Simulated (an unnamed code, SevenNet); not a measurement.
Equilibrium lattice constant a of YN (model structure, started from the GeS type, Fm-3m, No. 225, 8 atoms in the cell) at several levels of theory

No measured value is used here.

```json
[
 {"level (code)": "SevenNet-0", "value (Å)": "4.920"},
 {"level (code)": "SevenNet-l3i5", "value (Å)": "4.921"},
 {"level (code)": "LDA (unnamed code)", "value (Å)": "4.820"},
 {"level (code)": "PBE (unnamed code)", "value (Å)": "4.906"},
 {"level (code)": "PBEsol (unnamed code)", "value (Å)": "4.856"},
 {"level (code)": "PBE-D3(BJ) (unnamed code)", "value (Å)": "4.869"},
 {"level (code)": "r²SCAN (unnamed code)", "value (Å)": "4.896"},
 {"level (code)": "r²SCAN+rVV10 (unnamed code)", "value (Å)": "4.884"}
]
```

Cutoffs differ between the levels. The unnamed code's density-functional and Hartree–Fock values are scalar-relativistic unless marked +SOC, with PAW data made under PBE.

Machine-learned potentials (SevenNet-0, SevenNet-l3i5) are trained on DFT data: a solid inside that data is no test of them.

A model structure was made by putting elements into a prototype or built by hand; here it ended with the formula and space group of a phase in our tables.

The unnamed code is a quantum-chemistry and plane-wave program.
